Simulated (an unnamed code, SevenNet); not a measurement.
**AlB2-type AlB2: properties by level of theory**

Reference values: lattice constant a 3.006 Å (measured, 300 K, not corrected to a static lattice, Al-deficient sample, Al0.89B2; as tabulated in Loa et al. (2002), arXiv:cond-mat/0206051); lattice parameter c 3.255 Å (measured, 300 K, not corrected to a static lattice, Al-deficient sample, Al0.89B2; as tabulated in Loa et al. (2002), arXiv:cond-mat/0206051).

```json
[
 {"level (code)": "SevenNet-0", "lattice parameter a (Å)": "3.013", "c axis length (Å)": "3.264"},
 {"level (code)": "SevenNet-l3i5", "lattice parameter a (Å)": "3.007", "c axis length (Å)": "3.278"},
 {"level (code)": "PBEsol (unnamed code)", "lattice parameter a (Å)": "2.997", "c axis length (Å)": "3.266"},
 {"level (code)": "B3LYP (VWN-RPA form) (unnamed code)", "lattice parameter a (Å)": "2.999", "c axis length (Å)": "3.307"},
 {"level (code)": "r²SCAN0 (unnamed code)", "lattice parameter a (Å)": "2.984", "c axis length (Å)": "3.265"},
 {"level (code)": "r²SCANh (unnamed code)", "lattice parameter a (Å)": "2.989", "c axis length (Å)": "3.269"}
]
```

Differences from the reference values (errors of the level alone only where the reference is corrected to a static lattice):

```json
[
 {"level": "SevenNet-0", "lattice constant a (%)": "+0.23", "lattice parameter c (%)": "+0.28"},
 {"level": "SevenNet-l3i5", "lattice constant a (%)": "+0.03", "lattice parameter c (%)": "+0.71"},
 {"level": "PBEsol", "lattice constant a (%)": "-0.30", "lattice parameter c (%)": "+0.34"},
 {"level": "B3LYP (VWN-RPA form)", "lattice constant a (%)": "-0.23", "lattice parameter c (%)": "+1.60"},
 {"level": "r²SCAN0", "lattice constant a (%)": "-0.73", "lattice parameter c (%)": "+0.31"},
 {"level": "r²SCANh", "lattice constant a (%)": "-0.57", "lattice parameter c (%)": "+0.43"}
]
```

Nearest: lattice constant a, not ranked (reference at room or unstated temperature); lattice parameter c, not ranked (reference at room or unstated temperature).

Machine-learned potentials (SevenNet-0, SevenNet-l3i5) are trained on DFT data: a solid inside that data is no test of them.

The unnamed code's density-functional and Hartree–Fock values are scalar-relativistic unless marked +SOC, with PAW data made under PBE.

Differences are worked out from the printed values.

Static lattice: no zero-point or thermal effects.

The unnamed code is a quantum-chemistry and plane-wave program.
